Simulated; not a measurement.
Functionals compared on NH3 on the 1x1 (0001) surface of hexagonal WC (cut with top plane W), one in a 2x2 cell, started at the site 'bridge W-W (span 2.9 Å)', in the program (plane waves, PAW). The structure was relaxed with PBE; the other rows are single points on it, each with its references at the same level. Cutoff 420 eV (500 eV for r2SCAN).

Slab: 32 atoms, 8.4 Å thick at the start under the adsorbate (thin: gaps and levels are the slab's own); k 6x6x1, smearing 0.1 eV, dipole-corrected; 12 atoms held, the rest relaxed; the start has no symmetry that could hold the adsorbate in place; no spin, no spin-orbit, no U, no dispersion correction. It left the bridge site in the relaxation and ended on top of a single W atom, bonded through N (N-W 2.30 Å). In PBE it is, or lies within 0.03 eV of, the lowest of the starts that converged. These notes are the PBE run's. Adsorption energies are against NH3(g). A negative adsorption energy means that the adsorbate is more stable on the surface than in its reference.

| functional | adsorption energy (eV) | work function of the top face (eV) | change of the work function (eV) | rough cost of the single point |
|---|---|---|---|---|
| PBE | -0.92 | 2.72 | -2.18 | – |
| RPBE | -0.64 | 2.63 | -2.15 | around 5 core-minutes (rough) |
| r2SCAN | -1.02 | 2.74 | -2.32 | around 10 core-minutes (rough) |

The program is a code for electronic structure.
